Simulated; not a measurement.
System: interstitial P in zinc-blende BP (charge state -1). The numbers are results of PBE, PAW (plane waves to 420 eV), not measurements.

The input:

Input:
```yaml
crystal:
  lattice:
    - [9.09680816, 0.0, 0.0]
    - [0.0, 9.09680816, 0.0]
    - [0.0, 0.0, 9.09680816]
  atoms:
    - { symbol: B, position: [0.0013024, 0.0010725, -0.0011089] }
    - { symbol: B, position: [-0.0261291, -0.0093543, 0.5215706] }
    - { symbol: B, position: [0.0007572, 0.5001038, 0.0001533] }
    - { symbol: B, position: [0.0035942, 0.4967476, 0.4992754] }
    - { symbol: B, position: [0.5069723, -0.0087124, -0.0139124] }
    - { symbol: B, position: [0.5063773, -0.0019842, 0.501097] }
    - { symbol: B, position: [0.4960485, 0.5012637, -0.0029784] }
    - { symbol: B, position: [0.5043011, 0.5093553, 0.5081017] }
    - { symbol: P, position: [0.0206297, 0.0889043, 0.3311671] }
    - { symbol: P, position: [0.1247482, 0.1247593, 0.8758229] }
    - { symbol: P, position: [0.1246407, 0.6244467, 0.3757436] }
    - { symbol: P, position: [0.1245592, 0.6243525, 0.875209] }
    - { symbol: P, position: [0.6243578, 0.1244902, 0.373727] }
    - { symbol: P, position: [0.6243296, 0.1244195, 0.867414] }
    - { symbol: P, position: [0.624849, 0.6243029, 0.3742403] }
    - { symbol: P, position: [0.6247153, 0.6243179, 0.8742455] }
    - { symbol: B, position: [-0.032447, 0.2756492, 0.2360075] }
    - { symbol: B, position: [0.0038213, 0.2500499, 0.7491449] }
    - { symbol: B, position: [0.0016693, 0.7488885, 0.2518838] }
    - { symbol: B, position: [0.002164, 0.749234, 0.7495605] }
    - { symbol: B, position: [0.5125545, 0.2539698, 0.2458561] }
    - { symbol: B, position: [0.4993205, 0.2549977, 0.7531387] }
    - { symbol: B, position: [0.5022253, 0.7418707, 0.2447318] }
    - { symbol: B, position: [0.4976837, 0.7475961, 0.750307] }
    - { symbol: P, position: [0.1238977, 0.3689867, 0.136615] }
    - { symbol: P, position: [0.128542, 0.3707408, 0.6221803] }
    - { symbol: P, position: [0.1303929, 0.8855757, 0.1285803] }
    - { symbol: P, position: [0.1207042, 0.8783848, 0.6221697] }
    - { symbol: P, position: [0.6264767, 0.3811615, 0.1185988] }
    - { symbol: P, position: [0.6242094, 0.377359, 0.6280462] }
    - { symbol: P, position: [0.622358, 0.8673864, 0.1181729] }
    - { symbol: P, position: [0.6250975, 0.8713577, 0.6283884] }
    - { symbol: B, position: [0.2912943, -0.0233196, 0.2279974] }
    - { symbol: B, position: [0.2453345, -0.0010172, 0.7493589] }
    - { symbol: B, position: [0.2469762, 0.4998836, 0.2514733] }
    - { symbol: B, position: [0.2468798, 0.4997956, 0.7494521] }
    - { symbol: B, position: [0.7351973, -0.0053974, 0.245749] }
    - { symbol: B, position: [0.7497414, -0.0059616, 0.7532479] }
    - { symbol: B, position: [0.7472545, 0.5064956, 0.244771] }
    - { symbol: B, position: [0.7514716, 0.5008189, 0.7503431] }
    - { symbol: P, position: [0.3966313, 0.1240401, 0.107365] }
    - { symbol: P, position: [0.3849026, 0.1168621, 0.634117] }
    - { symbol: P, position: [0.3713631, 0.6219001, 0.1240815] }
    - { symbol: P, position: [0.3691182, 0.6280275, 0.6260138] }
    - { symbol: P, position: [0.8515055, 0.1254751, 0.106552] }
    - { symbol: P, position: [0.8648616, 0.1312388, 0.6339041] }
    - { symbol: P, position: [0.8779812, 0.6266724, 0.1242662] }
    - { symbol: P, position: [0.8800208, 0.6207596, 0.626253] }
    - { symbol: B, position: [0.2475981, 0.2482653, -0.0002332] }
    - { symbol: B, position: [0.2785156, 0.2553641, 0.526032] }
    - { symbol: B, position: [0.2490351, 0.7484106, -0.0005286] }
    - { symbol: B, position: [0.245696, 0.7522009, 0.4991304] }
    - { symbol: B, position: [0.7417419, 0.2579208, -0.0142288] }
    - { symbol: B, position: [0.743083, 0.2504817, 0.500958] }
    - { symbol: B, position: [0.7534211, 0.747369, -0.0028905] }
    - { symbol: B, position: [0.7450867, 0.7396798, 0.5081752] }
    - { symbol: P, position: [0.3932896, 0.3891412, 0.377105] }
    - { symbol: P, position: [0.3704893, 0.3757067, 0.8755341] }
    - { symbol: P, position: [0.3882228, 0.864317, 0.3806922] }
    - { symbol: P, position: [0.370473, 0.8720086, 0.8708534] }
    - { symbol: P, position: [0.8614133, 0.3841221, 0.3806846] }
    - { symbol: P, position: [0.8791016, 0.377008, 0.8709726] }
    - { symbol: P, position: [0.8554889, 0.8605069, 0.3779416] }
    - { symbol: P, position: [0.8785389, 0.8731964, 0.8755648] }
    - { symbol: P, position: [0.2342922, 0.1558412, 0.3387715] }
  symmetry: { detect: false }
basis:
  ecutwfc: 420
  ecutrho_ratio: 4
  xc_grid: 2
kpoints:
  mp_grid: { grid: [2, 2, 2], shift: [0.5, 0.5, 0.5] }
hamiltonian:
  xc: pbe
  dispersion: none
  pseudopotentials: { kind: paw }
total_charge: -1
scf:
  occupations: { method: fermi_dirac, width: 0.01 }
  n_extra_bands: 14
  lower_state_search: "off"
relax:
  f_tol: 0.025
  max_steps: 70
  adjacent_minimum: "off"
  escape_saddle: false
output:
  forces: true
```

Output (shortened: later set-up and iteration lines, positions, band rows, forces cut):

```
Relaxation: its limit of steps is 70 (relax.max_steps)
WARN dft: RAYON_NUM_THREADS=4 ignored (pool sized by the plan → 4); use --threads N
Pseudopotentials: kind: paw
Pseudopotential: B, paw, valence charge 3
Pseudopotential: P, paw, valence charge 5
Functional definition: PBE
Crystal: 65 atoms, lattice volume = 752.778 Å³
Basis set: ecut = 420 eV, 14771 PW (Γ), exchange–correlation on 128×128×128 points (8 copies of the dense FFT grid, shifted against one another)
Bands: 145, of which v1, the nominal top of the filled ones, is band 131 counted from 1 (130 counted from 0)
Symmetry: 1 space group operations
k-points: 4 of 8 (time reversal used)
Initial density: superposition of atomic densities (neutral atoms scaled as one to the charged cell's electrons …
Initial wavefunctions: pseudopotential atomic-orbital guess
Eigensolver: davidson
Functional: x = pbe(κ = 0.804, μ = 0.2195149727645171), c = pbe(β = 0.06672455060314922)
SCF iter   1: F=—  HF=-29935.303078 eV  |F-HF|=—  |Δ(HF+E_count)|=         —  Δρ=5.08e-3  dr2=3.83e-1  ethr=1.77e-3  ⟨swp⟩=9.0  Hψ=3249  notcnv=0  defer=2
all-band conjugate gradients solve this SCF's bands
preconditioner: auto → Resta (q_TF=auto, 2.288 Å⁻¹)
SCF iter   2: F=—  HF=-29935.228815 eV  |F-HF|=—  |Δ(HF+E_count)|=   7.43e-2  Δρ=2.59e-3  dr2=7.64e-2  ethr=1.46e-4  ⟨swp⟩=4.0  Hψ=1101  notcnv=0  defer=40
SCF iter   3: F=—  HF=-29935.209912 eV  |F-HF|=—  |Δ(HF+E_count)|=   1.89e-2  Δρ=5.73e-4  dr2=3.01e-3  ethr=2.92e-5  ⟨swp⟩=3.0  Hψ=920  notcnv=0  defer=40
SCF iter   4: F=—  HF=-29935.210028 eV  |F-HF|=—  |Δ(HF+E_count)|=   1.15e-4  Δρ=1.30e-4  dr2=1.62e-4  ethr=1.15e-6  ⟨swp⟩=2.5  Hψ=1067  notcnv=0  defer=40
iter 5 did not close the SCF: its close was put off for the readings that it lacked (scf_convergence_deferred on its scf_iter line)
SCF iter   5: F=-29935.210072 eV  HF=-29935.210071 eV  |F-HF|=1.11e-6  |Δ(HF+E_count)|=   4.32e-5  Δρ=3.21e-5  dr2=1.02e-5  ethr=6.20e-8  ⟨swp⟩=3.0  Hψ=1182  notcnv=0  defer=40
SCF iter   6: F=-29935.210075 eV  HF=-29935.210075 eV  |F-HF|=1.26e-7  |Δ(HF+E_count)|=   4.19e-6  Δρ=7.86e-6  dr2=7.61e-7  ethr=3.90e-9  ⟨swp⟩=2.0  Hψ=2056  notcnv=0
SCF 1 converged in 6 iterations: F = -29935.210075 eV  dr2 = 7.61e-7
relax step   1: F+E_penalty+E_count = -29935.21007518 eV  Δ(F+E_penalty+E_count) = +0.000e0 eV  Δτ_max = 0.0000 Å  (6 SCF iters, dr2 threshold 1.56e-5 eV, accepted)
density extrapolation: transplant  |δρ|_rms = 6.439e-2 e/Å³  SAD shift = 2.127e-2 e/Å³
SCF 2 converged in 5 iterations: F = -29936.553012 eV  dr2 = 9.33e-6
relax step   2: F+E_penalty+E_count = -29936.55301209 eV  Δ(F+E_penalty+E_count) = -1.343e0 eV  Δτ_max = 0.1405 Å  (5 SCF iters, dr2 threshold 1.00e-4 eV, accepted)
density extrapolation: transplant  |δρ|_rms = 6.457e-2 e/Å³  SAD shift = 1.562e-2 e/Å³
SCF 3 converged in 5 iterations: F = -29936.623626 eV  dr2 = 1.00e-5
relax step   3: F+E_penalty+E_count = -29936.62362612 eV  Δ(F+E_penalty+E_count) = -7.061e-2 eV  Δτ_max = 0.2000 Å  (5 SCF iters, dr2 threshold 8.73e-5 eV, accepted)
density extrapolation: transplant  |δρ|_rms = 6.478e-2 e/Å³  SAD shift = 1.200e-2 e/Å³
SCF 4 converged in 4 iterations: F = -29936.794573 eV  dr2 = 2.97e-5
relax step   4: F+E_penalty+E_count = -29936.79457260 eV  Δ(F+E_penalty+E_count) = -1.709e-1 eV  Δτ_max = 0.1792 Å  (4 SCF iters, dr2 threshold 1.00e-4 eV, accepted)
density extrapolation: transplant  |δρ|_rms = 6.465e-2 e/Å³  SAD shift = 1.751e-3 e/Å³
SCF 5 converged in 4 iterations: F = -29936.801244 eV  dr2 = 8.71e-7
relax step   5: F+E_penalty+E_count = -29936.80124442 eV  Δ(F+E_penalty+E_count) = -6.672e-3 eV  Δτ_max = 0.0149 Å  (4 SCF iters, dr2 threshold 2.37e-6 eV, accepted)
density extrapolation: transplant  |δρ|_rms = 6.465e-2 e/Å³  SAD shift = 4.219e-4 e/Å³
SCF 6 converged in 4 iterations: F = -29936.801731 eV  dr2 = 4.99e-8
relax step   6: F+E_penalty+E_count = -29936.80173060 eV  Δ(F+E_penalty+E_count) = -4.862e-4 eV  Δτ_max = 0.0032 Å  (4 SCF iters, accepted)
SCF converged after 4 iterations
Stability not checked (too_few_readings)
Free energy (F): -29936.801731 eV
Harris-Foulkes:  -29936.801731 eV  (|F-HF|=8.68e-9)
Internal energy: -29936.801731 eV  (E = F + TS)
E sigma→0 (E₀):  -29936.801731 eV
Fermi energy:    10.418606 eV
--- Per-component energies (eV) ---
  E_band       = 772.137643
  E_kinetic    = 4007.916640
  E_local      = -2228.119146  (includes V_loc(G=0)·N_el)
  E_nonlocal   = 1481.865191
  E_hartree    = 574.395935
  E_xc         = -3116.137563
  E_vxc        = -3302.896724  (∫ρ·V_xc dr)
  E_paw        = -21305.685913  (= ΣΔE_a)
  E_vpaw       = -335.419866  (= ΣTr[D̂ρ^β])
  E_aug_tail   = 0.000013  (compensation charges beyond the density's cutoff)
  E_ewald      = -9351.036888
  E_smearing   = -0.000000  (= −TS)
  E_closure    = -0.000000  (closes the sum)
  E_deformation_potential = -16.454602  (in the stress; not in F)
  Σ components = -29936.801731   (vs F -29936.801731, Δ=0.00e0)
  [band-id]    e_kinetic+e_local+e_nonlocal+2·e_hartree+e_vxc+e_vpaw+e_augmentation_tail = 772.137979   (vs E_band 772.137643, Δ=3.37e-4)
--- Band table ---
  band table: none
--- Relaxed structure (6 steps of the walk, 6 accepted, 0 SCFs on fresh bases) ---
```
